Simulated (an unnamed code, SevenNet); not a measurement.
**WS2 (R3m, No. 160, 3 atoms in the cell; start mp-9813; a measured phase of this formula has another space group): properties by level of theory**

```tsv
level (code)	lattice constant a (Å)	lattice parameter c (Å)
SevenNet-0	3.188	23.411
LDA (unnamed code)	(withheld)	18.181
PBEsol (unnamed code)	(withheld)	(withheld)
r²SCAN (unnamed code)	3.182	(withheld)
```

Q: Complete the blanks.

A: 
- LDA (unnamed code), lattice constant a (Å): 3.130
- PBEsol (unnamed code), lattice constant a (Å): 3.147
- PBEsol (unnamed code), lattice parameter c (Å): 19.135
- r²SCAN (unnamed code), lattice parameter c (Å): 19.665

Caveats: SevenNet-0 keeps the stacking and nearly the same S–W–S layers, but spaces them much farther apart than the density functionals do, hence its long c; the relaxation could not lower the start's symmetry, so the cell can be a saddle point above a distorted one (SevenNet-0, LDA, PBEsol, r²SCAN). The unnamed code's density-functional and Hartree–Fock values are scalar-relativistic unless marked +SOC, with PAW data made under PBE.

The crystal itself was run without spin with LDA, PBEsol, r²SCAN; a magnetic state was not tried in these runs.

Computed values are for the static lattice.

A start named mp-… is a Materials Project structure, which need not be a measured phase.
